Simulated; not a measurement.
An H-capped SiC nanowire along [111], 14 atoms a period besides the caps, relaxed period 7.741 Å, atoms relaxed at each strain.

```json
[
 {"strain": "-0.015", "energy (meV a period)": "+30.7", "axial force (nN)": "-0.83"},
 {"strain": "+0.015", "energy (meV a period)": "+27.8", "axial force (nN)": "+0.76"}
]
```

Computed with PBE (plane waves to 420 eV, PAW). Mesh 1×1×4. No spin polarisation. Periodic along z alone, with about 11 Å of vacuum beside it. An idealised model, cut from the bulk lattice. Only distortions within the start's symmetry and period were free. Buckling under compression is shut out by symmetry and the short period. Energies are free energies at a Fermi–Dirac width of 0.02 eV, from the unstrained cell.

Largest distance between nuclei across the axis 6.0 Å.

Problem. Work out the axial stiffness dF/dε in two ways, and what it means for a modulus.

Solution. From the forces: (+0.76 − (-0.83))/0.030 = 53.0 nN. From the energies: (E₊ + E₋)/(ε² c) = 0.0585 eV/(0.015² × 7.741 Å) = 33.59 eV/Å = 53.8 nN. The two agree to within 2 %. A modulus needs an area, which is a convention at this size: a disc as wide as the nuclei (6.0 Å) gives 187 GPa, one 2.5 Å wider 93 GPa.
